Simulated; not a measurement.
A 64-atom cell of In on the B site in zinc-blende BAs, charge 0, off equilibrium (a step of a relaxation). Method: PBE, PAW (plane waves to 420 eV). 2×2×2 shifted k-points, no spin polarisation. The relaxation began from host sites, with small random moves. Other starts of this defect can end lower.

```
64
Lattice="9.619 0.000 0.000 0.000 0.000 -9.619 0.000 9.619 0.000" Properties=species:S:1:pos:R:3 pbc="T T T"
In     0.021     0.050    -0.025
B     -0.044     2.371    -2.428
B      2.379     2.355    -0.022
B      2.455    -0.031    -2.414
As     1.225     3.661    -1.216
As     1.232     1.240    -3.643
As     3.635     1.208    -1.149
As     3.614     3.612    -3.606
B      0.007     4.809    -0.006
B      0.052     7.203    -2.433
B      2.375     7.213    -0.052
B      2.409     4.801    -2.403
As     1.160     8.429    -1.162
As     1.207     6.016    -3.601
As     3.603     6.012    -1.210
As     3.607     8.423    -3.601
B     -0.002     0.002    -4.801
B     -0.029     2.420    -7.164
B      2.408     2.399    -4.804
B      2.430     0.019    -7.265
As     1.197     3.605    -6.005
As     1.198     1.258    -8.439
As     3.603     1.197    -6.007
As     3.607     3.603    -8.425
B     -0.007     4.814    -4.810
B      0.015     7.271    -7.201
B      2.396     7.215    -4.813
B      2.405     4.815    -7.207
As     1.167     8.405    -6.059
As     1.240     6.044    -8.383
As     3.606     6.018    -6.018
As     3.654     8.392    -8.388
B      4.802     0.004    -0.003
B      4.808     2.412    -2.409
B      7.182     2.401    -0.050
B      7.165    -0.027    -2.384
As     6.008     3.602    -1.209
As     6.020     1.199    -3.610
As     8.470     1.180    -1.186
As     8.418     3.607    -3.598
B      4.811     4.801    -0.001
B      4.801     7.215    -2.406
B      7.217     7.261    -0.038
B      7.207     4.815    -2.403
As     5.975     8.399    -1.159
As     6.004     6.016    -3.608
As     8.471     6.037    -1.202
As     8.442     8.363    -3.616
B      4.812    -0.008    -4.811
B      4.812     2.413    -7.213
B      7.214     2.414    -4.809
B      7.227    -0.046    -7.178
As     6.013     3.608    -6.003
As     6.053     1.220    -8.377
As     8.387     1.240    -5.975
As     8.399     3.563    -8.454
B      4.808     4.802    -4.814
B      4.803     7.210    -7.218
B      7.210     7.207    -4.807
B      7.218     4.818    -7.215
As     6.004     8.415    -6.008
As     6.015     6.004    -8.415
As     8.416     6.009    -6.021
As     8.368     8.446    -8.436
```

Problem. Which atoms (counted from 1) feel the largest forces, and how much energy is released by the end of this relaxation?

Solution. 
```
atom      Fx     Fy     Fz  size (eV/Å)
----  ------  -----  -----  -----------
As39  -10.08   8.62  -9.32        16.21
As13    8.31  -8.10  -8.45        14.36
As22    6.47   6.03   7.60        11.66
As64   -4.67  -5.55   5.63         9.18
In1    -0.02  -2.06   4.55         5.00
As29    0.94   1.10   0.88         1.70
```
Relaxation lowers the energy by 8.67 eV.
